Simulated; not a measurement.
Consider the following.

```xyz
3
Lattice="4.5331 -0.0077 0.0357 -2.2732 3.9523 -0.0453 0.0470 -0.0417 5.9019" Properties=species:S:1:pos:R:3 pbc="T T T"
Te     1.2425    -0.0235     1.9671
Te    -0.5907     1.0234     3.9360
Te     1.6552     2.9030    -0.0108
```

No spin polarisation.

Level of theory: Kohn–Sham DFT with the PBE functional, run with PAW and 420 eV plane waves, scalar-relativistic without spin-orbit coupling. Γ-centred 9×9×6 mesh, Fermi–Dirac width 0.05 eV.

Question: Estimate the pressure (mean of the normal stresses, compression positive).

Answer: 1.4 kbar.

Question: What is the computed space group?

Answer: P1 (No. 1).

The cells carry an imposed strain or load. No phonon test of stability was made. The cell was made from Te (space group P3_121, No. 152; made of chains) by this change: strain tensor (xx, yy, zz, yz, xz, xy) = (+0.27, +0.85, −0.88, −0.70, +0.79, −0.17) %. No dispersion term is included, though the crystal is made of layers, chains or molecules, so its spacings can come out too wide.
